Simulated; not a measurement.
Consider the following.

End structure of a 2x1 cell of the unreconstructed (100) surface of rock-salt ZrN (cut with top plane N + Zr):

```yaml
crystal:
  lattice:
    - [6.49788, 0.00000, 0.00000]
    - [0.00000, 3.24894, 0.00000]
    - [0.00000, 0.00000, 26.00000]
  atoms:
    - { symbol: N, position: [0.00000, 0.00000, 0.36606] }
    - { symbol: N, position: [0.50000, 0.00000, 0.36606] }
    - { symbol: Zr, position: [0.25000, 0.50000, 0.37177] }
    - { symbol: Zr, position: [0.75000, 0.50000, 0.37177] }
    - { symbol: N, position: [0.25000, 0.50000, 0.45426] }
    - { symbol: N, position: [0.75000, 0.50000, 0.45426] }
    - { symbol: Zr, position: [0.00000, 0.00000, 0.45700] }
    - { symbol: Zr, position: [0.50000, 0.00000, 0.45700] }
    - { symbol: N, position: [0.00000, 0.00000, 0.54574] }
    - { symbol: N, position: [0.50000, 0.00000, 0.54574] }
    - { symbol: Zr, position: [0.25000, 0.50000, 0.54300] }
    - { symbol: Zr, position: [0.75000, 0.50000, 0.54300] }
    - { symbol: N, position: [0.25000, 0.50000, 0.63394] }
    - { symbol: N, position: [0.75000, 0.50000, 0.63394] }
    - { symbol: Zr, position: [0.00000, 0.00000, 0.62823] }
    - { symbol: Zr, position: [0.50000, 0.00000, 0.62823] }
```

Slab: 16 atoms, 7.0 Å thick at the start (thin: gaps and levels are the slab's own); k 5x10x1, smearing 0.1 eV, dipole-corrected; 8 atoms held, the rest relaxed; start symmetry kept, larger cells not searched; no spin, no spin-orbit, no U.

Task: Give the work function of the top face at the level the program with PBE.

Result: 2.20 eV
